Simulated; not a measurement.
# SnSe (model structure, started from the GeS type, Pnma, No. 62, 8 atoms in the cell): volume per atom by level of theory

No measured value is used here.

### Question
Put these levels in order of the volume per atom that they give for SnSe (model structure, started from the GeS type, Pnma, No. 62, 8 atoms in the cell), smallest first: PBE, PBE-D3(BJ), PBEsol.

### Answer
PBEsol (25.90 Å³/atom), PBE-D3(BJ) (26.25 Å³/atom), PBE (28.30 Å³/atom)

PBE-D3(BJ): a distance lies near a switch of the dispersion term, which can move the cell. The program's density-functional and Hartree–Fock values are scalar-relativistic unless marked +SOC, with PAW data made under PBE.

A model structure was made by putting elements into a prototype or built by hand; here it ended with the formula and space group of a phase in our tables.
